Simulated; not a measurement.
## HfO2, response to strain

Take HfO2 in the fluorite structure (space group Fm-3m, No. 225; a = 5.0010 Å) as the base. Axes: x, y, z lie along the cube axes.

Strains are applied to the cell and any free atomic positions relax.

The values are results of LDA, scalar-relativistic without spin-orbit coupling, not measurements.

Candidates:
(a) tensor shear ε_xy = +0.86 %
(b) tensor shear ε_xy = +1.71 %
(c) tensor shear ε_xy = +2.00 %

Notes on the quantities. energy relative to the base: free energy F.

Q: Order them by energy relative to the base, lowest first.

A: (a) tensor shear ε_xy = +0.86 % (+0.6 meV/atom), (b) tensor shear ε_xy = +1.71 % (+2.8 meV/atom), (c) tensor shear ε_xy = +2.00 % (+3.9 meV/atom)

No phonon test of stability was made. This is not the structure that HfO2 has at room temperature and ambient pressure.
